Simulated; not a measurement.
Defect migration in rock-salt TiN: Ti vacancy, neutral cell. These are PBE, PAW (plane waves to 420 eV) values and carry that method's errors.

64-site cell at the relaxed PBE lattice, a 3×3×3 k-point mesh shifted by half a step, smearing 0.10 eV, spin-restricted, no finite-size correction. Static, classical nuclei. Forms of the defect that were not tried may lie lower.

Barriers: single points on a 4×4×4 k-point mesh shifted by half a step at the bands' geometries (they differ from the bands' own by up to 0.06 eV, and are uncertain by about as much).

The only route run: one Ti atom jumps into the vacancy from a nearby Ti site; the atom moves 2.85 Å along (0.00, -0.47, -0.47) of the unit cell; the moving atom starts with neighbours 2 N at 2.07, 2 N at 2.12, 2 N at 2.18 Å and ends with 2 N at 2.07, 2 N at 2.12, 2 N at 2.18 Å. Its barrier is 3.73 eV. The saddle point's order was not checked, and it lies on a symmetry element of the cell, where a band can be held. The defect has 12 equivalent sites to jump to, 3.00 Å away. Attempt frequency: take 10 THz as a typical guess.

Question: Estimate the defect's diffusion coefficient at 1200 K, how far it wanders in 1 min, and how much an error of 0.1 eV in the barrier would matter.

Answer: kT = 0.1034 eV, so each jump happens at Γ = ν exp(−E/kT) = 1.0e13 × exp(−36.07) ≈ 2.2e-03 s⁻¹. For uncorrelated jumps in a cubic host D = z λ² Γ / 6 = 12 × (3.00e-8 cm)² × 2.2e-03 / 6 ≈ 4.0e-18 cm²/s. The root-mean-square distance is √(6Dt) ≈ 0.4 nm. An error of 0.1 eV changes D by a factor exp(0.1/kT) ≈ 2.6, and the distance by its square root. This is the isolated defect's own diffusivity; trapping, its concentration and zero-point motion are left out.
